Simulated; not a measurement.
Starting geometry of a relaxation of a model of amorphous Ti₂₀O₄₂Zr, as a machine-learned potential (CHGNet) left it. It is a model cell: composition and starting density were chosen by hand, and all elements were melted together.

```
Ti20ZrO42
1.0
    9.18582     0.00000     0.00000
    0.00000     9.18582     0.00000
    0.00000     0.00000     9.18582
Ti O Zr
20 42 1
Direct
  0.99647   0.09309   0.62570
  0.54528   0.85719   0.33771
  0.82152   0.05941   0.33349
  0.12995   0.51148   0.97289
  0.90234   0.21094   0.96427
  0.47057   0.55423   0.18152
  0.23347   0.61385   0.67580
  0.60544   0.48279   0.81160
  0.29718   0.30504   0.67885
  0.83190   0.41735   0.19432
  0.17236   0.34352   0.37936
  0.68456   0.59714   0.48060
  0.16372   0.87077   0.40456
  0.39950   0.77439   0.95333
  0.62226   0.21364   0.58706
  0.55931   0.09245   0.89229
  0.91044   0.74281   0.17536
  0.04196   0.87733   0.87125
  0.22737   0.13278   0.03059
  0.68422   0.85042   0.71622
  0.23666   0.16469   0.24197
  0.43027   0.46476   0.71825
  0.33569   0.41962   0.25578
  0.57894   0.03119   0.68529
  0.61074   0.39237   0.22022
  0.60538   0.06933   0.35058
  0.37783   0.72765   0.75579
  0.09832   0.68194   0.83660
  0.88986   0.80464   0.99359
  0.65764   0.81302   0.51256
  0.80553   0.14359   0.52310
  0.14385   0.21948   0.55208
  0.99704   0.39339   0.32965
  0.55288   0.56017   0.98282
  0.57149   0.87615   0.89722
  0.86773   0.91306   0.73021
  0.45100   0.12612   0.06944
  0.85387   0.20257   0.20344
  0.76990   0.87940   0.25438
  0.26088   0.91107   0.97323
  0.12696   0.97194   0.71068
  0.80171   0.59842   0.31072
  0.04023   0.04867   0.00254
  0.36310   0.91179   0.39373
  0.80488   0.38975   0.99322
  0.29282   0.59811   0.04541
  0.69791   0.63417   0.70940
  0.61809   0.27507   0.78595
  0.16563   0.43726   0.77874
  0.32586   0.18375   0.83500
  0.67945   0.40912   0.53701
  0.00398   0.99826   0.42501
  0.93565   0.21682   0.77204
  0.73530   0.09619   0.96757
  0.11180   0.30765   0.01815
  0.97843   0.55574   0.10106
  0.51477   0.62917   0.37917
  0.09294   0.79406   0.23765
  0.43292   0.23802   0.51077
  0.23901   0.47183   0.51920
  0.14381   0.73227   0.53682
  0.48719   0.76998   0.15871
  0.46036   0.22206   0.27079
```

Level of theory: PBE, scalar-relativistic without spin-orbit coupling (plane waves to 420 eV, PAW). Sampling: the zone centre alone; Fermi-Dirac width 0.02 eV; no spin polarisation. The cell may change its shape at fixed volume.

Cut-offs for bonds: Ti-Ti 3.12 Å, Ti-O 2.54 Å, Ti-Zr 3.27 Å, O-O 1.58 Å, O-Zr 2.65 Å, Zr-Zr 3.41 Å. Two cations that share two anions don't count as bonded, nor two that share one unless they lie closer than Ti-Ti 3.04 Å, Ti-Zr 3.18 Å, Zr-Zr 3.32 Å.

**Question.** What does the relaxation do?

**Answer.** The energy falls by 14 meV/atom in 34 steps, and the largest force component goes from 0.56 to 0.024 eV/Å. The calculation finished and met its thresholds. Stress components of up to 1.7 GPa stay. Mean coordination at one set of cut-offs (metal atoms count anions alone where O, N, F or Cl are present): Ti 5.45 to 5.35, O 2.74 to 2.69, Zr 6.00 to 6.00.

**Question.** Which 12 atoms move most, and how (Å, apart from the cell's own change and a common shift)?

**Answer.** 
| atom | dx | dy | dz |
|---|---|---|---|
| O25 | 0.41 | -0.38 | 0.34 |
| O61 | -0.45 | -0.25 | -0.07 |
| O51 | 0.10 | 0.23 | 0.43 |
| O34 | 0.34 | -0.21 | 0.26 |
| O41 | -0.01 | -0.10 | -0.46 |
| Ti13 | -0.16 | 0.03 | 0.40 |
| O44 | -0.11 | -0.30 | 0.24 |
| O26 | -0.13 | -0.23 | -0.29 |
| Ti14 | -0.29 | 0.05 | -0.21 |
| O45 | 0.33 | -0.12 | 0.06 |
| O50 | -0.29 | 0.11 | -0.08 |
| O27 | -0.18 | -0.01 | -0.26 |
